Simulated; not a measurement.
FeSi under a change: isotropic strain +5.00 %

Base system: FeSi (space group P2_13, No. 198; a = 4.4480 Å; non-magnetic).

Now apply this change: every lattice vector is stretched by 5.00 %, atoms relaxed at fixed cell.

The values are results of PBE/PAW, scalar-relativistic without spin-orbit coupling, not measurements. Settings: 11×11×11 k-points, 0.05 eV Fermi–Dirac smearing.

The space group stays P2_13 (No. 198) and the shortest interatomic distance rises by 0.069 Å, from 2.275 Å to 2.344 Å. The energy grows by 139 meV/atom and the pressure goes from zero to -22.01 GPa. The band gap stays 0.16 eV (indirect in both cells) and the largest internal atomic displacement amounts to 0.078 Å.

Final structure:

```xyz
8
Lattice="4.6704 0.0000 0.0000 0.0000 4.6704 0.0000 0.0000 0.0000 4.6704" Properties=species:S:1:pos:R:3 pbc="T T T"
Fe     0.5911     0.5911     0.5911
Fe     2.9264     1.7441     4.0793
Fe     4.0793     2.9264     1.7441
Fe     1.7441     4.0793     2.9264
Si     3.9082     3.9082     3.9082
Si     1.5730     3.0974     0.7622
Si     0.7622     1.5730     3.0974
Si     3.0974     0.7622     1.5730
```

Stability against distortions was not tested. Starting moments died away, wholly or in part, for the base; another magnetic solution may exist. All final runs are without spin polarisation, and the stretched cell was never tried with starting moments, so a magnetic state that the expansion may favour would be missed. The zero or small gap of FeSi can change with the level of theory.
